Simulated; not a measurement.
Levels about the gap of amorphous hafnium silicate (Hf9Si21O60) (90 atoms in a cell of 1215 Å³, 4.31 g/cm³; zone centre alone, so wide bands show as single levels with stretches between that a denser mesh fills), at the geometry that PBE relaxed, where it gives 1.2 GPa on a denser mesh. The participation number counts the atoms over which a state spreads; weights are charges in smoothed Voronoi cells. The levels come from a single point, so bond lengths are those of that geometry. Method of the levels: PBE, scalar-relativistic without spin-orbit coupling. Sampling: the zone centre alone; Fermi-Dirac width 0.02 eV; no spin polarisation. At PBE the highest filled level is localised (a band-tail or defect state), and the lowest empty level, itself spread over only about 7 atoms, lies 4.22 eV above it at the zone centre.

It comes from a melt-quench run on a machine-learned potential (CHGNet), relaxed afterwards by DFT. O atoms were pushed apart under 1.9 Å during the dynamics, to hinder bonds among them. The hot cell started wider than the set density and was brought back towards it in steps. It is the lowest in DFT energy of 4 quenches. It is a model cell: composition and starting density were chosen by hand, and all elements were melted together. No dispersion term was used. Its density ended at the set value, 4.315 g/cm³. The quench (nominally 300 K/ps over its main leg) was far faster than any real one, so the model tends to hold more defects than a real film. One small periodic cell is one sample of the glass; other quenches scatter about these values. The volume was held where the preparation left it, at a PBE pressure of 1.2 GPa. Stress components on the final sampling reach 2.3 GPa.

```json
[
 {"E - E(highest filled), eV": "-0.39", "filling": "filled", "participation number": "16.4", "largest on": "O, 2 neighbours", "weight O": "0.95", "weight Hf": "0.02", "weight Si": "0.03"},
 {"E - E(highest filled), eV": "-0.33", "filling": "filled", "participation number": "23.6", "largest on": "O, 2 neighbours", "weight O": "0.95", "weight Hf": "0.02", "weight Si": "0.02"},
 {"E - E(highest filled), eV": "-0.27", "filling": "filled", "participation number": "20.8", "largest on": "O, 2 neighbours", "weight O": "0.95", "weight Hf": "0.02", "weight Si": "0.03"},
 {"E - E(highest filled), eV": "-0.24", "filling": "filled", "participation number": "17.9", "largest on": "O, 2 neighbours", "weight O": "0.96", "weight Hf": "0.02", "weight Si": "0.03"},
 {"E - E(highest filled), eV": "-0.15", "filling": "filled", "participation number": "11.1", "largest on": "O, 2 neighbours", "weight O": "0.95", "weight Hf": "0.02", "weight Si": "0.02"},
 {"E - E(highest filled), eV": "-0.05", "filling": "filled", "participation number": "10.1", "largest on": "O, 2 neighbours", "weight O": "0.95", "weight Hf": "0.02", "weight Si": "0.02"},
 {"E - E(highest filled), eV": "0.00", "filling": "filled", "participation number": "4.9", "largest on": "O, 2 neighbours", "weight O": "0.95", "weight Hf": "0.02", "weight Si": "0.03"},
 {"E - E(highest filled), eV": "4.22", "filling": "empty", "participation number": "7.0", "largest on": "Hf, 6 neighbours", "weight O": "0.47", "weight Hf": "0.48", "weight Si": "0.05"},
 {"E - E(highest filled), eV": "4.66", "filling": "empty", "participation number": "6.5", "largest on": "Hf, 6 neighbours", "weight O": "0.38", "weight Hf": "0.60", "weight Si": "0.02"},
 {"E - E(highest filled), eV": "4.79", "filling": "empty", "participation number": "14.1", "largest on": "Hf, 6 neighbours", "weight O": "0.45", "weight Hf": "0.49", "weight Si": "0.06"},
 {"E - E(highest filled), eV": "4.91", "filling": "empty", "participation number": "11.0", "largest on": "Hf, 6 neighbours", "weight O": "0.34", "weight Hf": "0.65", "weight Si": "0.02"},
 {"E - E(highest filled), eV": "4.98", "filling": "empty", "participation number": "10.8", "largest on": "Hf, 6 neighbours", "weight O": "0.36", "weight Hf": "0.61", "weight Si": "0.03"},
 {"E - E(highest filled), eV": "5.14", "filling": "empty", "participation number": "9.4", "largest on": "Hf, 6 neighbours", "weight O": "0.35", "weight Hf": "0.63", "weight Si": "0.02"},
 {"E - E(highest filled), eV": "5.22", "filling": "empty", "participation number": "10.6", "largest on": "Hf, 6 neighbours", "weight O": "0.35", "weight Hf": "0.62", "weight Si": "0.03"}
]
```

Most localised among these is the filled level at +0.00 eV, on a O atom, which has 2 neighbours (Si 1.60 Å, Hf 1.97 Å).
